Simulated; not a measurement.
## Refining one setting for a sheet of CdI₂ (3 atoms in the cell)

```
CdI2
1.0
    4.24000     0.00000     0.00000
   -2.12000     3.67195     0.00000
    0.00000     0.00000    17.44736
Cd I
1 2
Direct
  0.00021   0.98071   0.49743
  0.29658   0.64409   0.60294
  0.70321   0.37520   0.39962
```

Method: PBE (plane waves, PAW).

The starting cell was generated: these elements placed on a structure prototype, without a prior relaxation; it need not be a known phase or ordering of this composition. Its atoms were displaced at random. Spin-orbit coupling is off.

Held fixed: basis.ecutwfc = 420 eV; kpoints.mp_grid.grid = 9 9 1; hamiltonian.xc = pbe; hamiltonian.pseudopotentials = {kind: paw} (the program's default PAW files); scf.occupations.method = gaussian; scf.occupations.width = 0.136 eV.

ΔF is the free energy per atom less that of the last row (16).

```tsv
basis.ecutrho_ratio	ΔF (meV/atom)	largest force (eV/Å)	gap on the mesh (eV)	iterations
2	-1.99	0.638	2.318	7
3	-0.04	0.639	2.318	7
4	-0.01	0.639	2.317	7
5	0.00	0.639	2.317	8
6	0.00	0.639	2.317	8
8	0.00	0.639	2.317	8
10	0.00	0.639	2.317	8
12	0.00	0.639	2.318	7
16	0.00	0.639	2.318	7
```

Largest force within 0.005 eV/Å of the last row: from basis.ecutrho_ratio = 2 on, the coarsest one. The value it settles on is 0.639 eV/Å at this level of theory and with the other settings as held.

Gap on the mesh within 0.01 eV of the last row: from basis.ecutrho_ratio = 2 on, the coarsest one. The value it settles on is 2.318 eV at this level of theory and with the other settings as held.

Gaps are taken between levels on the mesh.

Keys are those of the program.
